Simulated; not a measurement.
Unnamed-code run on a (001) slab of KCl (cut from a parent of space group no. 225; 8 atoms in the cell): self-consistent single point.

Method: PBE, PAW files (plane waves; the unnamed code).

```
CELL_PARAMETERS angstrom
      4.45883     0.00000     0.00000
     -4.45883     4.45883     0.00000
      0.00000     0.00000    23.42570
ATOMIC_POSITIONS crystal
  Cl 0.00000 0.50000 0.43294
  Cl 0.00000 0.00000 0.29882
  Cl 0.00000 0.50000 0.70118
  Cl 0.00000 0.00000 0.56706
  K  0.00000 0.00000 0.43294
  K  0.00000 0.50000 0.29882
  K  0.00000 0.00000 0.70118
  K  0.00000 0.50000 0.56706
```

Reference input (self-consistent single point, DFT, PBE, plane waves, PAW files): kpoints.mp_grid.grid = 10 10 1; hamiltonian.xc = pbe; hamiltonian.pseudopotentials = {kind: paw} (the program's default PAW files); scf.occupations.method = fermi_dirac; scf.occupations.width = 0.1 eV. This run's input differs from it in these lines:

```diff
@@ -26,2 +26,4 @@
     width: 0.1 eV
+  convergence:
+    dr2_threshold: 1.0e-01 eV
 output:
```

Output, abridged:

```
SCF iter   1: F=—  HF=-10486.326824 eV  |F-HF|=—  |Δ(HF+E_count)|=         —  Δρ=2.02e-2  dr2=5.14e0  ethr=3.10e-3  ⟨swp⟩=12.0  Hψ=4382  notcnv=0
all-band conjugate gradients solve this SCF's bands
preconditioner: auto → Resta (q_TF=auto, 1.960 Å⁻¹)
SCF iter   2: F=—  HF=-10484.632928 eV  |F-HF|=—  |Δ(HF+E_count)|=    1.69e0  Δρ=7.42e-3  dr2=4.34e-1  ethr=3.10e-3  ⟨swp⟩=3.3  Hψ=1843  notcnv=0  defer=43
SCF iter   3: F=-10484.601498 eV  HF=-10484.594367 eV  |F-HF|=7.13e-3  |Δ(HF+E_count)|=   3.86e-2  Δρ=3.51e-3  dr2=7.05e-2  ethr=1.56e-4  ⟨swp⟩=14.0  Hψ=7460  notcnv=0
solved again in the potential of the output density, both published band edges move by more than their bars of 0.0100 and 0.0100 eV — the edges read -2.594 and …
SCF 1 converged in 3 iterations: F = -10484.601498 eV  dr2 = 7.05e-2
Stability not checked: this state was not tested for a lower state beside it, because too few of the mixer's solves of this state at the end of the SCF gave a …
Free energy (F): -10484.601498 eV
Internal energy: -10484.601498 eV  (E = F + TS)
E sigma→0 (E₀):  -10484.601498 eV
Fermi energy:    0.096583 eV
--- Forces (eV/Å), atoms counted from 1 ---
  atom   1  Cl     0.00000000     0.00000000    -0.02777246
  atom   2  Cl     0.00000000    -0.00000000    -0.07541540
  atom   3  Cl     0.00000000     0.00000000     0.07541540
  atom   4  Cl     0.00000000     0.00000000     0.02777246
  atom   5  K      0.00000000     0.00000000    -0.01420396
   [... lines left out ...]
  atom   8  K      0.00000000     0.00000000     0.01420396
--- Stress (GPa, compression-positive) ---
        0.105725       0.000000       0.000000
        0.000000       0.105725       0.000000
        0.000000       0.000000       0.283755
  P = ⅓ Tr σ = 0.1651 GPa (1.651 kbar)
  The stress holds the Pulay correction. Without it, at fixed plane waves, as pw.x and ABINIT print it: P = 0.1639 GPa
```

The run stopped after 3 iterations, as soon as it met the loose threshold of 0.1 eV (the reference used 1e-7 eV and took 8), so its density is not well converged and the shifts in force and gap are errors left by the early stop. Against the reference run the free energy stays essentially unchanged (within 1 meV/atom), the largest force goes from 0.086 to 0.075 eV/Å and the gap on the mesh goes from 4.954 to 5.004 eV.

The starting cell comes from a database of computed structures (which also holds hypothetical and non-ambient phases and stackings), without a prior relaxation at this level. The slab is cut from that crystal, and its faces are unrelaxed. Its lattice was rescaled in the plane by a random factor within 2.5 % of one. Spin polarisation is off, which suits this closed-shell ionic slab; a gap of a slab can lie between surface states.

Keys are those of the unnamed code.
